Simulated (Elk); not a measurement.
Worked example: self-consistent single point of CdTe (R3m, 2 atoms in the cell) in Elk

Method of the run: PBE, all-electron FP-LAPW, Elk's shipped species files, APW+lo basis with extra local orbitals in Elk.

Input as run:

```
tasks
  0

xctype
  20

rgkmax
  7.5

gmaxvr
  16.0

nxlo
  2

lorbcnd
  .true.

rmtscf
  0.94

lmaxi
  2

stype
  3

swidth
  0.00183747

avec
    0.0000000000    6.1410807817    6.1410807817
    6.1410807817    0.0000000000    6.1410807817
    6.1410807817    6.1410807817    0.0000000000

atoms
  2   : nspecies
  'Cd.in'   : spfname
  1   : natoms; atposl, bfcmt below
  0.0044420000  0.0044420000  0.0044420000    0.0 0.0 0.0
  'Te.in'   : spfname
  1   : natoms; atposl, bfcmt below
  0.2500000000  0.2500000000  0.2500000000    0.0 0.0 0.0

ngridk
  3 3 3
```

Log, with long lists cut:

```
│ Elk code version 10.2.4 │

All units are atomic (Hartree, Bohr, etc.)

│ Ground-state run starting from atomic densities │

Lattice vectors :
   0.000000000       6.141080782       6.141080782
   6.141080782       0.000000000       6.141080782
   6.141080782       6.141080782       0.000000000

Unit cell volume      :    463.1956013
Brillouin zone volume :   0.5355193632

Muffin-tin inner radius fraction :   0.1000000000E-01

Nuclei treated as point charges

Species :    1 (Cd)
 parameters loaded from : Cd.in
 name : cadmium
 nuclear charge    :   -48.00000000
 electronic charge :    48.00000000
 atomic mass :    204912.7175
 muffin-tin radius :    2.444000000
 number of radial points in muffin-tin :    597
 atomic positions (lattice), magnetic fields (Cartesian) :
   1 :   0.00000000  0.00000000  0.00000000    0.00000000  0.00000000  0.00000000

Species :    2 (Te)
 parameters loaded from : Te.in
 name : tellurium
 nuclear charge    :   -52.00000000
 electronic charge :    52.00000000
 atomic mass :    232600.5707
 muffin-tin radius :    2.444000000
 number of radial points in muffin-tin :    597
 atomic positions (lattice), magnetic fields (Cartesian) :
   1 :   0.24555800  0.24555800  0.24555800    0.00000000  0.00000000  0.00000000

Total number of atoms per unit cell :    2

Spin treatment :
 spin-unpolarised

Number of Bravais lattice symmetries :   48
Number of crystal symmetries         :    6
Crystal has no inversion symmetry
Complex Hermitian eigensolver will be used

k-point grid :      3     3     3
k-point offset :    0.000000000       0.000000000       0.000000000
k-point set is reduced with full crystal symmetry group
Total number of k-points :       10

Muffin-tin radius times maximum |G+k| :    7.500000000
 using average radius
Maximum |G+k| for APW functions       :    3.068739771
Maximum (1/2)|G+k|²                   :    4.708581891
Maximum |G| for potential and density :    16.00000000
 potential will be trimmed for |G| > 2 gkmax
Constant for pseudocharge density :   10
Radial integration step length :    4

G-vector grid sizes :     45    45    45
Number of G-vectors :    31951

Maximum angular momentum used for
 APW functions                      :    8
 outer part of muffin-tin           :    6
 inner part of muffin-tin           :    2

Total nuclear charge    :   -100.0000000
Total core charge       :    66.00000000
Total valence charge    :    34.00000000
Total excess charge     :    0.000000000
Total electronic charge :    100.0000000

Effective Wigner radius, rₛ :    1.034090637

Number of empty states         :    8
Total number of valence states :   25
Total number of core states    :   66

Conduction state local-orbitals added automatically
Total number of local-orbitals :  162

Exchange-correlation functional :     20     0     0
 Perdew-Burke-Ernzerhof, Phys. Rev. Lett. 77, 3865 (1996)
 gradient requirement :    1
 generalised gradient approximation (GGA)

Smearing type :    3
 Fermi-Dirac
Smearing width :   0.1837470000E-02
Effective electronic temperature (K) :    580.2271348

Mixing type :    3
 Broyden mixing, J. Phys. A: Math. Gen. 17, L317 (1984)

Kohn-Sham potential initialised from atomic data

│ Self-consistent loop started │
│ Loop number : 1 │
 total energy                :     -12399.0233138
│ Loop number : 2 │
 total energy                :     -12399.0371290
RMS change in Kohn-Sham potential (target) :   0.1216858034     (  0.1000000000E-05)
Absolute change in total energy (target)   :   0.1381520397E-01 (  0.1000000000E-03)
│ Loop number : 3 │
 total energy                :     -12398.9013204
RMS change in Kohn-Sham potential (target) :   0.1183846272     (  0.1000000000E-05)
Absolute change in total energy (target)   :   0.1323548100     (  0.1000000000E-03)
│ Loop number : 4 │
 total energy                :     -12396.3837803
RMS change in Kohn-Sham potential (target) :   0.6849476046E-01 (  0.1000000000E-05)
Absolute change in total energy (target)   :    2.550628842     (  0.1000000000E-03)
│ Loop number : 5 │
 total energy                :     -12394.2413622
RMS change in Kohn-Sham potential (target) :   0.2482109387E-01 (  0.1000000000E-05)
Absolute change in total energy (target)   :    2.780075253     (  0.1000000000E-03)
│ Loop number : 6 │
 total energy                :     -12393.4244240
RMS change in Kohn-Sham potential (target) :   0.6699792378E-02 (  0.1000000000E-05)
Absolute change in total energy (target)   :    1.511957020     (  0.1000000000E-03)
│ Loop number : 7 │
 total energy                :     -12393.1479194
RMS change in Kohn-Sham potential (target) :   0.4413785922E-03 (  0.1000000000E-05)
Absolute change in total energy (target)   :   0.6544938931     (  0.1000000000E-03)
│ Loop number : 8 │
 total energy                :     -12393.1419737
RMS change in Kohn-Sham potential (target) :   0.1079878990E-03 (  0.1000000000E-05)
Absolute change in total energy (target)   :   0.1695691265     (  0.1000000000E-03)
│ Loop number : 9 │
 total energy                :     -12393.1375389
RMS change in Kohn-Sham potential (target) :   0.5760176450E-04 (  0.1000000000E-05)
Absolute change in total energy (target)   :   0.4682710290E-01 (  0.1000000000E-03)
│ Loop number : 10 │
 total energy                :     -12393.1337569
RMS change in Kohn-Sham potential (target) :   0.2559416738E-04 (  0.1000000000E-05)
Absolute change in total energy (target)   :   0.1548874810E-01 (  0.1000000000E-03)
│ Loop number : 11 │
 total energy                :     -12393.1302582
RMS change in Kohn-Sham potential (target) :   0.1119334065E-04 (  0.1000000000E-05)
Absolute change in total energy (target)   :   0.7370945428E-02 (  0.1000000000E-03)
│ Loop number : 12 │
 total energy                :     -12393.1300350
RMS change in Kohn-Sham potential (target) :   0.3282926710E-05 (  0.1000000000E-05)
Absolute change in total energy (target)   :   0.2065947796E-02 (  0.1000000000E-03)
│ Loop number : 13 │
 total energy                :     -12393.1300405
RMS change in Kohn-Sham potential (target) :   0.7801870319E-06 (  0.1000000000E-05)
Absolute change in total energy (target)   :   0.5109351787E-03 (  0.1000000000E-03)
│ Loop number : 14 │
 total energy                :     -12393.1300285
RMS change in Kohn-Sham potential (target) :   0.1263429874E-06 (  0.1000000000E-05)
Absolute change in total energy (target)   :   0.1397757078E-03 (  0.1000000000E-03)
│ Loop number : 15 │
 total energy                :     -12393.1300298
RMS change in Kohn-Sham potential (target) :   0.6217933913E-07 (  0.1000000000E-05)
Absolute change in total energy (target)   :   0.3361147174E-04 (  0.1000000000E-03)
Convergence targets achieved

│ Loop number : 16 │

Energies :
 Fermi                       :     0.140229485152
 sum of eigenvalues          :     -7494.36798092
 electron kinetic            :      13054.6757457
 core electron kinetic       :      12701.3347101
 Coulomb                     :     -25116.6773343
 Coulomb potential           :     -20117.1114666
 nuclear-nuclear             :     -951.602955219
 electron-nuclear            :     -28213.0372916
 Hartree                     :      4047.96291247
 Madelung                    :     -15058.1216010
 xc potential                :     -431.932260018
 exchange                    :     -325.796272523
 correlation                 :     -5.33216456285
 electron entropic           :    -0.483857371999E-05
 total energy                :     -12393.1300305

Density of states at Fermi energy :   0.1902025041
 (states/Hartree/unit cell)

Estimated indirect band gap :   0.2368734623E-01
 from k-point      1 to k-point      1
Estimated direct band gap   :   0.2368734623E-01
 at k-point      1

Charges :
 core                        :    66.00000000
 valence                     :    34.00000000
 interstitial                :    4.144424800
 muffin-tins (core leakage)
  species :    1 (Cd)
   atom    1                 :    46.30096432     (  0.5674980009E-03)
  species :    2 (Te)
   atom    1                 :    49.55461089     (  0.9642516984E-03)
 total in muffin-tins        :    95.85557520
 total calculated charge     :    99.99743895
 total charge                :    100.0000000
 error                       :   0.2561049009E-02

│ Self-consistent loop stopped │
```

The run converged in 16 iterations. The count includes the last loop, which Elk runs after its targets are met.

The starting cell has typed, rounded lattice constants, without a prior relaxation at this level. Its lattice was rescaled by up to half a per cent. One atom was moved a little off its site on purpose. Spin-orbit coupling is off. Values depend on the basis (sphere radii, cutoffs, local orbitals), which need not be converged.
